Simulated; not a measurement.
System: B vacancy in BN (P6_3mc) (charge state -3). Level of theory: PBE, PAW (plane waves to 420 eV).

Cell of 128 host sites held at the relaxed PBE lattice; the Γ point alone; Fermi-Dirac width 0.01 eV, spin-restricted; finite-size errors left in. Energies are static. The host's phase is taken as given; its stability against other phases was not computed. The charge state is imposed; whether it is stable for some Fermi level was not computed. Forms of the defect that were not tried may lie lower.

Barriers: single points on a 2×2×2 k-point mesh shifted by half a step along c at the bands' geometries (they differ from the bands' own by up to 0.06 eV, and are uncertain by about as much).

A. one B atom jumps into the vacancy from a nearby B site; the atom moves 2.46 Å along (0.00, -0.96, 0.00) of the unit cell; the moving atom starts with neighbours N at 1.46, N at 1.59, 2 N at 1.61 Å and ends with N at 1.46, N at 1.59, 2 N at 1.61 Å; saddle order first order.
B. one B atom jumps into the vacancy from a nearby B site; the atom moves 2.48 Å along (0.32, 0.64, 0.48) of the unit cell; the moving atom starts with neighbours N at 1.47, 2 N at 1.58, N at 1.64 Å and ends with N at 1.47, N at 1.59, 2 N at 1.60 Å; saddle order inconclusive, on a symmetry element.

A band can be held on a symmetry element, so unchecked saddle points there may be too high.

Question: Put the candidates in order of forward barrier, lowest first, for PBE, PAW.

Answer: A (3.24 eV), B (3.37 eV)
